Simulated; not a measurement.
System: interstitial H in RbBr (Fm-3m) (charge state +1). The step: several atoms move together, H the farthest; the atom moves 2.46 Å along (-0.25, 0.00, 0.25) of the unit cell; the moving atom starts with neighbours 2 Br at 1.73 Å and ends with 2 Br at 1.73 Å. DFT values are from the program (plane-wave PAW, 420 eV unless said) in a cell of 64 host sites, spin-restricted, static, with no finite-size correction. The charge state is imposed; whether it is stable for some Fermi level was not computed. Sites that were not tried may lie lower. For the PBE band: the program found a first-order saddle point.

```csv
Level,Forward barrier (eV),Cost of the band or of the saddle's single point
"PBE, the Γ point alone, band relaxed",0.38,roughly 80 core-minutes
"PBE, a 2×2×2 k-point mesh shifted by half a step, same geometries",0.38,very roughly 12 core-minutes
"r2SCAN at 500 eV, the Γ point alone, same geometries",0.34,around 4 core-minutes (rough)
```

The program is a quantum-chemistry and plane-wave code.
